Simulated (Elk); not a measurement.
# A self-consistent single point of LaP2Pd2 (I4/mmm, 5 atoms in the cell) with Elk

Computed with LDA (PW92), all-electron FP-LAPW, Elk's shipped species files, APW+lo basis with extra local orbitals run with Elk.

This input was run:

```
tasks
  0

xctype
  3

tforce
  .true.

rgkmax
  7.5

gmaxvr
  18.0

lmaxapw
  10

lmaxo
  8

nxlo
  2

lorbcnd
  .true.

lradstp
  2

nrmtscf
  2.0

rmtscf
  0.92

lmaxi
  4

stype
  0

swidth
  0.00734986

scale
  1.889726125

avec
   -2.1517460000    2.1517460000    5.0745180000
    2.1517460000   -2.1517460000    5.0745180000
    2.1517460000    2.1517460000   -5.0745180000

sppath
  './'

atoms
  3   : nspecies
  'La.in'   : spfname
  1   : natoms; atposl, bfcmt below
  0.0000000000  0.0000000000  0.0000000000    0.0 0.0 0.0
  'P.in'   : spfname
  2   : natoms; atposl, bfcmt below
  0.3868600000  0.3868600000  0.0000000000    0.0 0.0 0.0
  0.6131400000  0.6131400000  0.0000000000    0.0 0.0 0.0
  'Pd.in'   : spfname
  2   : natoms; atposl, bfcmt below
  0.7500000000  0.2500000000  0.5000000000    0.0 0.0 0.0
  0.2500000000  0.7500000000  0.5000000000    0.0 0.0 0.0

ngridk
  8 8 8
```

Log, with long lists cut:

```
│ Elk code version 10.2.4 │

All units are atomic (Hartree, Bohr, etc.)

│ Ground-state run starting from atomic densities │

Lattice vectors :
  -4.066210631       4.066210631       9.589449236
   4.066210631      -4.066210631       9.589449236
   4.066210631       4.066210631      -9.589449236

Unit cell volume      :    634.2104572
Brillouin zone volume :   0.3911165617

Muffin-tin inner radius fraction :   0.1000000000E-01

Nuclei treated as point charges

Species :    1 (La)
 parameters loaded from : La.in
 name : lanthanum
 nuclear charge    :   -57.00000000
 electronic charge :    57.00000000
 atomic mass :    253209.2364
 muffin-tin radius :    2.576000000
 number of radial points in muffin-tin :   1399
 atomic positions (lattice), magnetic fields (Cartesian) :
   1 :   0.00000000  0.00000000  0.00000000    0.00000000  0.00000000  0.00000000

Species :    2 (P)
 parameters loaded from : P.in
 name : phosphorus
 nuclear charge    :   -15.00000000
 electronic charge :    15.00000000
 atomic mass :    56461.71226
 muffin-tin radius :    2.024000000
 number of radial points in muffin-tin :    799
 atomic positions (lattice), magnetic fields (Cartesian) :
   1 :   0.38686000  0.38686000  0.00000000    0.00000000  0.00000000  0.00000000
   2 :  -0.38686000 -0.38686000  0.00000000    0.00000000  0.00000000  0.00000000

Species :    3 (Pd)
 parameters loaded from : Pd.in
 name : palladium
 nuclear charge    :   -46.00000000
 electronic charge :    46.00000000
 atomic mass :    193991.7925
 muffin-tin radius :    2.392000000
 number of radial points in muffin-tin :    999
 atomic positions (lattice), magnetic fields (Cartesian) :
   1 :  -0.25000000  0.25000000  0.50000000    0.00000000  0.00000000  0.00000000
   2 :   0.25000000 -0.25000000  0.50000000    0.00000000  0.00000000  0.00000000

Total number of atoms per unit cell :    5

Spin treatment :
 spin-unpolarised

   [... lines left out ...]
 potential will be trimmed for |G| > 2 gkmax
Constant for pseudocharge density :   12
Radial integration step length :    2

G-vector grid sizes :     70    70    70
Number of G-vectors :    62395

Maximum angular momentum used for
 APW functions                      :   10
 outer part of muffin-tin           :    8
 inner part of muffin-tin           :    4

Total nuclear charge    :   -179.0000000
Total core charge       :    122.0000000
Total valence charge    :    57.00000000
Total excess charge     :    0.000000000
Total electronic charge :    179.0000000

Effective Wigner radius, rₛ :   0.9457229309

Number of empty states         :   20
Total number of valence states :   49
Total number of core states    :  122

Conduction state local-orbitals added automatically
Total number of local-orbitals :  536

Exchange-correlation functional :      3     0     0
 Perdew-Wang/Ceperley-Alder, Phys. Rev. B 45, 13244 (1992)
 gradient requirement :    0
 local density approximation (LDA)

Smearing type :    0
 Gaussian
Smearing width :   0.7349860000E-02
Effective electronic temperature (K) :    2320.902224

Mixing type :    3
 Broyden mixing, J. Phys. A: Math. Gen. 17, L317 (1984)

Kohn-Sham potential initialised from atomic data
│ Self-consistent loop started │
│ Loop number : 1 │
 total energy                :     -19233.7045444
│ Loop number : 2 │
 total energy                :     -19221.0527497
RMS change in Kohn-Sham potential (target) :   0.5615527822     (  0.1000000000E-05)
Absolute change in total energy (target)   :    12.65179468     (  0.1000000000E-03)
│ Loop number : 3 │
 total energy                :     -19263.5058893
RMS change in Kohn-Sham potential (target) :   0.6439394308     (  0.1000000000E-05)
Absolute change in total energy (target)   :    39.29019096     (  0.1000000000E-03)
│ Loop number : 4 │
 total energy                :     -19261.9681637
RMS change in Kohn-Sham potential (target) :   0.2855934914     (  0.1000000000E-05)
Absolute change in total energy (target)   :    8.284822066     (  0.1000000000E-03)
│ Loop number : 5 │
 total energy                :     -19275.4624639
RMS change in Kohn-Sham potential (target) :   0.1724242519     (  0.1000000000E-05)
Absolute change in total energy (target)   :    15.56550579     (  0.1000000000E-03)
   [... lines left out ...]
Absolute change in total energy (target)   :   0.1324440694E-01 (  0.1000000000E-03)
│ Loop number : 17 │
 total energy                :     -19258.1399584
RMS change in Kohn-Sham potential (target) :   0.2557469152E-05 (  0.1000000000E-05)
Absolute change in total energy (target)   :   0.1978650980E-03 (  0.1000000000E-03)
│ Loop number : 18 │
 total energy                :     -19258.1394049
RMS change in Kohn-Sham potential (target) :   0.5535337926E-06 (  0.1000000000E-05)
Absolute change in total energy (target)   :   0.6029539036E-03 (  0.1000000000E-03)
│ Loop number : 19 │
 total energy                :     -19258.1397176
RMS change in Kohn-Sham potential (target) :   0.6044360135E-06 (  0.1000000000E-05)
Absolute change in total energy (target)   :   0.1619887116E-03 (  0.1000000000E-03)
│ Loop number : 20 │
 total energy                :     -19258.1396909
RMS change in Kohn-Sham potential (target) :   0.1840947891E-06 (  0.1000000000E-05)
Absolute change in total energy (target)   :   0.1373748455E-04 (  0.1000000000E-03)
Convergence targets achieved

│ Loop number : 21 │

Energies :
 Fermi                       :     0.364731416047
 sum of eigenvalues          :     -11629.5504392
 electron kinetic            :      20295.8251274
 core electron kinetic       :      19875.1854059
 Coulomb                     :     -39033.2333715
 Coulomb potential           :     -31235.0146283
 nuclear-nuclear             :     -1741.50002952
 electron-nuclear            :     -43348.4520556
 Hartree                     :      6056.71871362
 Madelung                    :     -23415.7260573
 xc potential                :     -690.360938266
 exchange                    :     -504.163033272
 correlation                 :     -16.5684381073
 total energy                :     -19258.1397155

Density of states at Fermi energy :    46.13357325
 (states/Hartree/unit cell)

Estimated indirect band gap :   0.3134621144E-03
 from k-point     50 to k-point      2
Estimated direct band gap   :   0.9399115999E-02
 at k-point     43

Charges :
 core                        :    122.0000000
 valence                     :    57.00000000
 interstitial                :    10.27477778
 muffin-tins (core leakage)
  species :    1 (La)
   atom    1                 :    54.02763432     (  0.7552487315E-03)
  species :    2 (P)
   atom    1                 :    12.76606780     (  0.8752990584E-03)
   atom    2                 :    12.76606780     (  0.8752990584E-03)
  species :    3 (Pd)
   atom    1                 :    44.58272614     (  0.2952369371E-07)
   atom    2                 :    44.58272614     (  0.2952369371E-07)
 total in muffin-tins        :    168.7252222
 total calculated charge     :    178.9973746
 total charge                :    179.0000000
 error                       :   0.2625394253E-02

│ Self-consistent loop stopped │

Forces :
 species :    1 (La)
  atom :    1
   Hellmann-Feynman          :     0.00000000    0.00000000    0.00000000
   IBS                       :     0.00000000    0.00000000   -0.00000000
   total force               :     0.00000000    0.00000000   -0.00000000
   total magnitude           :     0.00000000
 species :    2 (P)
  atom :    1
   Hellmann-Feynman          :    -0.00000000    0.00000000   -0.05214963
   IBS                       :     0.00000000   -0.00000000    0.04198996
   total force               :     0.00000000   -0.00000000   -0.01015967
   total magnitude           :     0.01015967
  atom :    2
   Hellmann-Feynman          :     0.00000000    0.00000000    0.05214963
   IBS                       :    -0.00000000   -0.00000000   -0.04198996
   total force               :     0.00000000   -0.00000000    0.01015967
   total magnitude           :     0.01015967
 species :    3 (Pd)
  atom :    1
   Hellmann-Feynman          :    -0.00000000    0.00000000    0.00000000
   IBS                       :     0.00000000   -0.00000000   -0.00000000
   total force               :    -0.00000000   -0.00000000   -0.00000000
   total magnitude           :     0.00000000
  atom :    2
   Hellmann-Feynman          :    -0.00000000    0.00000000    0.00000000
   IBS                       :     0.00000000    0.00000000   -0.00000000
   total force               :     0.00000000    0.00000000   -0.00000000
   total magnitude           :     0.00000000
```

The run converged in 21 iterations. The count includes the last loop, which Elk runs after its targets are met.

The starting cell comes from a database of computed structures (which also holds hypothetical and non-ambient phases and stackings), without a prior relaxation at this level. Its lattice was rescaled by a random factor within 2.5 % of one. Spin polarisation is off. Values depend on the basis (sphere radii, cutoffs, local orbitals), which need not be converged. The log's line on a gap gives a spacing of levels on this mesh, which the program prints for metals too.

Cost on one core of a shared machine: roughly 5 min.
